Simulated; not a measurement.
Base system: CrCuO$_{2}$ (space group R-3m, No. 166; ferromagnetic).

```xyz
4
Lattice="1.5064 0.8697 5.7039 -1.5064 0.8697 5.7039 0.0000 -1.7394 5.7039" Properties=species:S:1:pos:R:3 pbc="T T T"
Cu     0.0000     0.0000     0.0000
Cr     0.0000     0.0000     8.5559
O      0.0000     0.0000     1.8556
O      0.0000     0.0000    15.2562
```

Computed with PBE (PAW, scalar-relativistic without spin-orbit coupling).

Base values:

The largest site moment comes out as 2.42 μB. The band gap is 1.08 eV.

Perturbation: the moments start antiparallel in the pattern ↑↓ in a 8-atom cell (cell doubled with q = (0, 1/2, 1/2) in the reciprocal basis of the base), and the cell is relaxed again.

Starting cell:

```
CrCuO2
1.0
   -1.50635     2.60908     0.00000
   -4.51905    -2.60908     0.00000
    1.50635     0.86969     5.70392
Cu Cr O
2 2 4
Direct
  0.00000   0.00000   0.00000
  0.50000   0.50000   0.00000
  0.00000   0.50000   0.50000
  0.50000   0.00000   0.50000
  0.00000   0.10844   0.32531
  0.50000   0.60844   0.32531
  0.00000   0.89156   0.67469
  0.50000   0.39156   0.67469
```

Signs of the starting moments, in the order of the atoms: 0 0 + − 0 0 0 0.

Question: Predict the new largest site moment, energy relative to the base and band gap.

Answer: The largest site moment shrinks by 0.08 μB (2.42 μB → 2.34 μB); the energy falls by 9 meV/atom; the band gap increases by 0.277 eV (1.08 eV → 1.35 eV).

The magnetic state is the one reached from the starting moments; the real material's order can differ, and small cells can't hold many antiferromagnetic ones. Whether these cells are dynamically stable was not tested. No Hubbard U is applied.
